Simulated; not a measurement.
**A computed series for YN: pressure series**

The parent structure is YN in the rock salt structure (space group Fm-3m, No. 225; a = 4.856 Å).

Cell and atoms are relaxed at each pressure.

Computed with PBEsol (plane waves to 420 eV, PAW, without spin-orbit coupling).

Notes on the quantities. enthalpy: H = E + PV relative to the base's energy.

```csv
case,enthalpy,band gap,shortest interatomic distance
base,–,0.08 eV,2.428 Å
pressure −2 GPa,-0.18 eV/atom,0.10 eV,?
pressure −1 GPa,-0.09 eV/atom,0.09 eV,2.433 Å
pressure 4.5 GPa,+0.40 eV/atom,zero,2.408 Å
pressure 9 GPa,+0.78 eV/atom,zero,2.390 Å
pressure 15 GPa,+1.29 eV/atom,zero,2.368 Å
pressure 22.5 GPa,+1.90 eV/atom,zero,2.344 Å
pressure 30 GPa,+2.50 eV/atom,zero,2.323 Å
```

Q: Complete the table.

A: 
- pressure −2 GPa, shortest interatomic distance: 2.438 Å

A case with no gap was solved on a k-mesh chosen for an insulator, which is coarse for it. Load acts through the strain it causes; cell and atoms are relaxed under it. No phonon test of stability was made. No other phases were tried under pressure. The final runs are not spin-polarised. Gaps under 0.05 eV, about the width of the smearing, are given as zero. The zero or small gap of YN can change with the level of theory.

The program is a quantum-chemistry and plane-wave code.
